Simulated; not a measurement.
How the bulk modulus of NbN (P-6m2, No. 187) moves with the method

No measured value is used here.

```json
[
 {"level (code)": "LDA", "value (GPa)": "353", "cell (Å³/atom)": "10.48"},
 {"level (code)": "PBE", "value (GPa)": "…", "cell (Å³/atom)": "10.94"},
 {"level (code)": "PBEsol", "value (GPa)": "337", "cell (Å³/atom)": "10.65"},
 {"level (code)": "r²SCAN", "value (GPa)": "330", "cell (Å³/atom)": "10.86"}
]
```

**Question.** Some entries are withheld; supply them.

**Answer.** 
- PBE, value (GPa): 312

The crystal itself was run without spin with LDA, PBE, PBEsol, r²SCAN; a magnetic state was not tried in these runs. LDA, PBE, PBEsol, r²SCAN: the bulk modulus is −V dP/dV from two relaxed cells at ±2 % in volume. Each level is taken at its own relaxed cell. Cutoffs differ between the levels. The program's density-functional and Hartree–Fock values are scalar-relativistic unless marked +SOC, with PAW data made under PBE.
